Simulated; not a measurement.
Tunnelling through a barrier is set by its complex band structure: the current falls as exp(−2κd) with the smallest κ.

Here is the system:

```yaml
crystal:
  lattice:
    - [4.28589, 0.00000, 0.00000]
    - [0.00000, 5.48651, 0.00000]
    - [0.00000, 2.74326, 2.74326]
  atoms:
    - { symbol: Ti, position: [0.41749, 0.50000, 0.00000] }
    - { symbol: Pb, position: [0.87641, 0.00000, 0.00000] }
    - { symbol: O, position: [0.50584, 0.00000, 0.50000] }
    - { symbol: O, position: [0.50584, 0.50000, 0.50000] }
    - { symbol: O, position: [0.00422, 0.50000, 0.00000] }
```

The cell is taken as given; by r2SCAN it stands under a pressure of -0.8 GPa.

Transport runs along the normal of the first two printed cell vectors, the (110) plane of the conventional cell.

The gap is the functional's own. No spin-orbit coupling. Mid-gap values are those at the computed energy nearest the middle.

Problem. Compute, with r2SCAN run with an electronic-structure code, the band gap and the smallest decay constant κ at mid-gap.

Solution. Gap 2.06 eV on a 8×12×12 mesh; κ = 0.252 1/Å, at (0.000, 0.500) of the in-plane reciprocal vectors. At the zone centre the slowest state has κ = 0.30 1/Å.
